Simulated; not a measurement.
Start of a relaxation of (GaAs)6/(InP)6 zinc blende (001) superlattice on Ge:

```
CELL_PARAMETERS angstrom
      4.07765     0.00000     0.00000
      0.00000     4.07765     0.00000
      0.00000     0.00000    35.47133
ATOMIC_POSITIONS crystal
  Ga 0.00000 0.00000 0.00000
  As 0.50000 0.00000 0.04041
  Ga 0.50000 0.50000 0.08082
  As 0.00000 0.50000 0.12123
  Ga 0.00000 0.00000 0.16164
  As 0.50000 0.00000 0.20205
  Ga 0.50000 0.50000 0.24246
  As 0.00000 0.50000 0.28287
  Ga 0.00000 0.00000 0.32329
  As 0.50000 0.00000 0.36370
  Ga 0.50000 0.50000 0.40411
  As 0.00000 0.50000 0.44452
  In 0.00000 0.00000 0.48618
  P  0.50000 0.00000 0.52911
  In 0.50000 0.50000 0.57203
  P  0.00000 0.50000 0.61495
  In 0.00000 0.00000 0.65787
  P  0.50000 0.00000 0.70080
  In 0.50000 0.50000 0.74372
  P  0.00000 0.50000 0.78664
  In 0.00000 0.00000 0.82957
  P  0.50000 0.00000 0.87249
  In 0.50000 0.50000 0.91541
  P  0.00000 0.50000 0.95833
```

Calculation: PBE (plane waves to 420 eV, PAW). Scalar-relativistic, without spin–orbit coupling. Its k-point mesh 8×8×1, Fermi–Dirac width 0.01 eV.

Held fixed: cell quantities a, b, angles; free forces relaxed under 0.02 eV/Å.

What does it relax into, and how much energy is released?

The energy falls by 0.201 eV, and the end has space group Pmm2, which the start had and the run cannot lower.

```
CELL_PARAMETERS angstrom
      4.07765     0.00000     0.00000
      0.00000     4.07765     0.00000
      0.00000     0.00000    35.64976
ATOMIC_POSITIONS crystal
  Ga 0.00000 0.00000 0.99924
  As 0.50000 0.00000 0.03935
  Ga 0.50000 0.50000 0.07942
  As 0.00000 0.50000 0.11956
  Ga 0.00000 0.00000 0.15971
  As 0.50000 0.00000 0.19985
  Ga 0.50000 0.50000 0.24000
  As 0.00000 0.50000 0.28014
  Ga 0.00000 0.00000 0.32030
  As 0.50000 0.00000 0.36045
  Ga 0.50000 0.50000 0.40069
  As 0.00000 0.50000 0.44040
  In 0.00000 0.00000 0.48701
  P  0.50000 0.00000 0.53018
  In 0.50000 0.50000 0.57344
  P  0.00000 0.50000 0.61662
  In 0.00000 0.00000 0.65981
  P  0.50000 0.00000 0.70298
  In 0.50000 0.50000 0.74617
  P  0.00000 0.50000 0.78935
  In 0.00000 0.00000 0.83254
  P  0.50000 0.00000 0.87572
  In 0.50000 0.50000 0.91887
  P  0.00000 0.50000 0.96242
```
